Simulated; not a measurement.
## Lattice parameter c of tetragonal ZrO₂ (model structure) at several levels of theory

No measured value is used here.

```tsv
level (code)	value (Å)
LDA	5.112
PBE	5.283
PBEsol	5.178
r²SCAN	5.228
HSE06	?
```

Complete the blanks.


- HSE06, value (Å): 5.201

K meshes differ between the levels. The program's density-functional and Hartree–Fock values are scalar-relativistic unless marked +SOC, with PAW data made under PBE.

A model structure was made by putting elements into a prototype or built by hand; it is no filed structure, need not be a known phase, and can be a saddle point held by its symmetry.
